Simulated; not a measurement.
Start from an ordered model of ZnInGaO₄ (space group R3m, No. 160), with Ga and Zn in separate layers; in the real crystal they share their sites at random.

```
CELL_PARAMETERS angstrom
      1.65535     0.95571     8.58736
     -1.65535     0.95571     8.58736
      0.00000    -1.91143     8.58736
ATOMIC_POSITIONS crystal
  In 0.99693 0.99693 0.99693
  Ga 0.21290 0.21290 0.21290
  Zn 0.78126 0.78126 0.78126
  O  0.13651 0.13651 0.13651
  O  0.87897 0.87897 0.87897
  O  0.28863 0.28863 0.28863
  O  0.70480 0.70480 0.70480
```

Cartesian axes are those of the cell as printed.

Structures relaxed with r2SCAN, without spin-orbit coupling.

Base:

Simulated powder pattern, Co Kα, λ = 1.79026 Å (kinematic, ideal powder, no thermal factors, no anomalous dispersion; the 8 strongest lines at most, above 2 %, up to 2θ = 90°):

```
2θ (°)  I/Imax (%)       hkl
------  ----------  --------
36.45           66     (009)
36.62           87     (101)
39.97          100     (104)
41.87           85     (015)
55.69           47  (1 0 10)
65.47           62     (110)
70.62           41  (0 1 14)
77.31           46     (119)
```

After one change:

Simulated powder pattern, Co Kα, λ = 1.79026 Å (kinematic, ideal powder, no thermal factors, no anomalous dispersion; the 8 strongest lines at most, above 2 %, up to 2θ = 90°):

```
2θ (°)  I/Imax (%)
------  ----------
36.25           89
36.81           64
39.69          100
41.64           86
55.75           47
64.74           63
70.95           40
76.86           46
```

Name the change that was made.
A) biaxial strain +0.38 %, plane normal [001], relaxed out of plane
B) biaxial strain +1.00 %, plane normal [001], relaxed out of plane
C) isotropic strain +0.84 %

B, biaxial strain +1.00 %, plane normal [001], relaxed out of plane. Its volume per atom is 11.76 Å³ against 11.64 Å³, and its space group is R3m (No. 160).

No phonon test of stability was made.
